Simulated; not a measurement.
Cell and atoms of amorphous Ge₆₆O₁₂₀:

```
Ge11O20
1.0
   14.55842     0.35723    -0.21606
    0.35723    14.95341    -0.02045
   -0.21606    -0.02045    14.09132
Ge O
66 120
Direct
  0.28916   0.21520   0.15911
  0.86250   0.75990   0.92158
  0.42533   0.27476   0.70223
  0.41048   0.28173   0.00668
  0.24571   0.67712   0.48876
  0.94544   0.76446   0.67626
  0.30795   0.38042   0.84798
  0.82045   0.91681   0.76036
  0.63585   0.67922   0.66715
  0.56531   0.22540   0.86778
  0.04551   0.94288   0.93317
  0.05562   0.15653   0.65703
  0.36159   0.83459   0.35847
  0.90982   0.21554   0.25143
  0.44011   0.31556   0.28245
  0.37577   0.29393   0.48685
  0.76688   0.04971   0.52515
  0.98473   0.27802   0.46678
  0.80847   0.62025   0.77077
  0.93841   0.43710   0.74989
  0.33762   0.64868   0.27725
  0.64023   0.23181   0.50527
  0.60968   0.83077   0.84020
  0.89310   0.74818   0.45633
  0.07825   0.58478   0.71661
  0.00441   0.75943   0.09145
  0.26355   0.58103   0.80142
  0.50822   0.50930   0.30492
  0.72943   0.34399   0.21976
  0.94660   0.43191   0.14606
  0.72102   0.89182   0.40487
  0.24917   0.01800   0.89493
  0.25120   0.14479   0.42231
  0.17639   0.34617   0.43509
  0.36298   0.88826   0.59475
  0.62613   0.52116   0.12323
  0.57769   0.98493   0.12923
  0.96735   0.31601   0.94298
  0.44046   0.68828   0.57617
  0.07129   0.25341   0.12286
  0.58938   0.69621   0.99986
  0.28636   0.97866   0.27371
  0.35477   0.02498   0.09173
  0.15964   0.54194   0.34531
  0.23492   0.78870   0.78611
  0.46217   0.56992   0.87388
  0.78260   0.61517   0.36549
  0.16642   0.99839   0.56421
  0.08084   0.70780   0.88687
  0.59524   0.02147   0.90018
  0.80508   0.34856   0.57429
  0.79860   0.54456   0.98445
  0.33456   0.53549   0.07146
  0.61246   0.73073   0.44785
  0.03896   0.94625   0.23188
  0.23788   0.20104   0.76432
  0.68870   0.44031   0.41275
  0.83736   0.03280   0.32269
  0.43271   0.94295   0.79358
  0.39866   0.76620   0.10966
  0.94226   0.12721   0.85565
  0.12389   0.84331   0.40758
  0.97314   0.64728   0.28654
  0.61278   0.43001   0.92613
  0.77452   0.14342   0.73562
  0.56738   0.21256   0.16076
  0.87598   0.52489   0.80923
  0.98128   0.22723   0.35328
  0.85144   0.32143   0.21986
  0.31803   0.93467   0.83320
  0.23753   0.28782   0.85079
  0.17548   0.58718   0.46147
  0.63975   0.12874   0.87589
  0.45308   0.95702   0.08331
  0.29993   0.26121   0.04493
  0.82323   0.13759   0.26190
  0.34745   0.18755   0.71188
  0.31110   0.07368   0.98422
  0.39501   0.78077   0.64199
  0.53831   0.24850   0.74671
  0.88039   0.34191   0.47849
  0.40928   0.56828   0.34067
  0.24236   0.48087   0.86298
  0.04191   0.68760   0.66268
  0.56217   0.46278   0.03700
  0.45428   0.29051   0.58353
  0.08061   0.59369   0.84312
  0.62505   0.97149   0.00726
  0.35717   0.63838   0.14803
  0.91417   0.39281   0.02199
  0.43219   0.35405   0.40129
  0.48664   0.83961   0.83415
  0.67455   0.71820   0.55719
  0.32573   0.29214   0.24719
  0.68869   0.34248   0.33850
  0.04822   0.35855   0.17670
  0.01849   0.48983   0.67774
  0.94087   0.86771   0.73369
  0.03016   0.06575   0.91501
  0.36582   0.11980   0.17047
  0.62770   0.31226   0.92011
  0.03959   0.54750   0.31548
  0.22569   0.59845   0.26304
  0.93035   0.80487   0.55598
  0.64879   0.78501   0.95223
  0.38235   0.58657   0.77687
  0.43307   0.95754   0.66756
  0.72229   0.45032   0.16070
  0.40043   0.93673   0.30024
  0.02208   0.86886   0.13033
  0.49492   0.70947   0.46505
  0.36336   0.18416   0.44026
  0.89731   0.22487   0.91516
  0.73090   0.97666   0.31773
  0.39747   0.58470   0.97740
  0.37124   0.37642   0.74232
  0.65434   0.77177   0.74195
  0.67230   0.61225   0.05610
  0.71630   0.42830   0.53509
  0.52833   0.47159   0.84224
  0.66737   0.65999   0.36264
  0.17185   0.19526   0.16650
  0.24231   0.88135   0.33350
  0.23749   0.07756   0.32109
  0.57672   0.49139   0.40980
  0.73521   0.93597   0.52043
  0.80906   0.80789   0.38417
  0.85838   0.06031   0.44440
  0.24886   0.92406   0.62267
  0.48607   0.29240   0.10425
  0.98116   0.18277   0.15688
  0.99793   0.37144   0.83686
  0.97319   0.17490   0.74464
  0.08828   0.04103   0.64942
  0.81119   0.85950   0.88197
  0.17394   0.23535   0.39005
  0.74834   0.24791   0.58197
  0.61384   0.84017   0.39966
  0.80780   0.06491   0.64127
  0.67694   0.26056   0.15333
  0.84559   0.06454   0.82293
  0.64216   0.94162   0.81589
  0.48192   0.41551   0.23399
  0.20629   0.09913   0.81214
  0.11668   0.80436   0.82436
  0.45713   0.20931   0.91925
  0.56725   0.56976   0.21793
  0.51977   0.72780   0.09291
  0.56467   0.11265   0.10239
  0.70447   0.58821   0.71560
  0.18443   0.77755   0.51333
  0.07070   0.26762   0.99748
  0.22843   0.09223   0.52943
  0.72137   0.47435   0.91585
  0.66544   0.11366   0.49084
  0.09098   0.72025   0.01180
  0.54566   0.65185   0.89048
  0.99888   0.19024   0.54931
  0.38726   0.38517   0.94692
  0.95870   0.72359   0.85555
  0.17012   0.94894   0.94395
  0.30396   0.71780   0.38516
  0.02416   0.68009   0.18252
  0.92007   0.96320   0.26831
  0.06638   0.36206   0.48316
  0.98726   0.72694   0.37945
  0.23307   0.68057   0.86633
  0.52530   0.63534   0.65241
  0.78969   0.66355   0.88989
  0.34088   0.62707   0.55564
  0.88988   0.74763   0.04439
  0.26958   0.34692   0.52029
  0.26231   0.97210   0.15036
  0.84613   0.64105   0.47103
  0.19822   0.57699   0.69160
  0.39154   0.87811   0.47459
  0.39984   0.75754   0.26100
  0.77458   0.49859   0.35804
  0.52496   0.22622   0.27823
  0.85947   0.37330   0.68416
  0.10646   0.95016   0.47028
  0.47894   0.03537   0.85273
  0.19319   0.42666   0.34665
  0.85300   0.63389   0.26627
  0.84724   0.69738   0.68969
  0.14946   0.22699   0.67830
```

Methods: PBE, scalar-relativistic without spin-orbit coupling; r2SCAN, scalar-relativistic without spin-orbit coupling. Neutral PBE cell, which sets geometry, pressure and energy: sampling: a 2×2×2 Γ-centred mesh; Fermi-Dirac width 0.02 eV; no spin polarisation. The usual formal charges leave 24 electrons over, so the level spacing at the Fermi energy parts defect or band states and needn't be the band gap.

Preparation: random packing, a CHGNet melt and quench, and a DFT relaxation. O atoms were pushed apart under 1.9 Å during the dynamics, to hinder bonds among them. The hot cell started wider than the set density and was brought back towards it in steps. It is the lowest in DFT energy of 8 quenches. It is a model cell: composition and starting density were chosen by hand, and all elements were melted together. No dispersion term was used. Its density started from a set value of 3.64 and ended at 3.64 g/cm³. The simulated quench (nominally 340 K/ps over its main leg) is rapid and tends to freeze in more defects than a deposited or slowly cooled glass has. A cell of this size samples the disorder only roughly. The volume was held where the preparation left it and the shape relaxed.

Task: Give the pressure, the energy against reference phases and the spacing of the highest filled and lowest empty levels.

Result: 
- Pressure on a 2×2×2 Γ-centred mesh: 1.32 GPa
- Largest force and stress component on that mesh (the relaxation ran on the zone centre alone): 0.03 eV/Å and 1.3 GPa
- Energy relative to quartz-type GeO2 + germanium (lowest mix at this level among the phases computed, not always the ambient ones): 0.081 eV/atom
- Level spacing at the Fermi energy on a 2×2×2 Γ-centred mesh (PBE): 1.67 eV
- Level spacing at the Fermi energy at the zone centre (PBE): 1.67 eV
- Level spacing at the Fermi energy at the zone centre (r2SCAN): 2.03 eV
- Distance between the nearest levels spread over more than a fifth of the atoms or a third of the atoms of their main element (six at least) (PBE, zone centre): 3.22 eV

Task: At PBE and the zone centre, how localised are the states just below and above the Fermi level (participation number: the atoms over which a state spreads)?

Result: The highest filled state is spread over 5.1 atoms' worth, largest on Ge37, with weights by element (charge in smoothed Voronoi cells) O 0.50, Ge 0.50. The lowest empty state is spread over 131.9 atoms' worth, largest on Ge13, with weights by element (charge in smoothed Voronoi cells) O 0.60, Ge 0.40.

At PBE the levels at the filled edge of the gap are localised (band-tail or defect states), and the nearest spread-out levels lie 3.2 eV apart at the zone centre.

Cut-offs for bonds: Ge-Ge 2.81 Å, Ge-O 2.32 Å, O-O 1.58 Å. Two cations that share two anions don't count as bonded, nor two that share one unless they lie closer than Ge-Ge 2.57 Å.

A PBE run started with 1 μB on atoms that lack a bond or may hold spare charge lost its moments; other starts weren't tried.
